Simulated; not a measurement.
Start of a relaxation of (Zn,Hg)Se alloy cell HgZn3Se4 (zinc blende start), prepared with a machine-learned potential:

```xyz
16
Lattice="0.0000 5.8687 5.8687 5.8774 -0.0038 5.8725 5.8774 5.8725 -0.0038" Properties=species:S:1:pos:R:3 pbc="T T T"
Zn     0.0096     0.0312    -0.0312
Hg     2.8849     2.9362    -0.0019
Zn     2.9568    -0.0019     2.9362
Zn     5.8870     2.9031     2.9656
Zn     0.0096     2.9656     2.9031
Hg     2.8849     5.8706     2.9325
Zn     2.9568     2.9325     5.8706
Zn     5.8870     5.8375     5.8999
Se     1.3931     1.3792     1.5552
Se     4.5839     4.4034     1.4653
Se     4.4010     1.4653     4.4034
Se     7.2705     4.4896     4.3135
Se     1.3931     4.3135     4.4896
Se     4.5839     7.3378     4.3996
Se     4.4010     4.3996     7.3378
Se     7.2705     7.4239     7.2479
```

All values below come from PBE (plane waves to 420 eV, PAW). No spin–orbit coupling. Its k-point mesh 4×4×4, Fermi–Dirac width 0.01 eV.

Held fixed: nothing of the cell; free forces relaxed under 0.03 eV/Å.

**Question.** What does it relax into, and how much energy is released?

**Answer.** The energy falls by 0.023 eV, and the end has space group Amm2, which the start had and the run cannot lower.

```xyz
16
Lattice="0.0000 5.8513 5.8513 5.8770 -0.0069 5.8582 5.8770 5.8582 -0.0069" Properties=species:S:1:pos:R:3 pbc="T T T"
Zn     0.0015     0.0129    -0.0129
Hg     2.9098     2.9291    -0.0034
Zn     2.9491    -0.0034     2.9291
Zn     5.8785     2.9127     2.9386
Zn     0.0015     2.9386     2.9127
Hg     2.9098     5.8547     2.9222
Zn     2.9491     2.9222     5.8547
Zn     5.8785     5.8384     5.8642
Se     1.3927     1.3861     1.5395
Se     4.5699     4.3919     1.4594
Se     4.4138     1.4594     4.3919
Se     7.2697     4.4652     4.3118
Se     1.3927     4.3118     4.4652
Se     4.5699     7.3176     4.3851
Se     4.4138     4.3851     7.3176
Se     7.2697     7.3909     7.2374
```
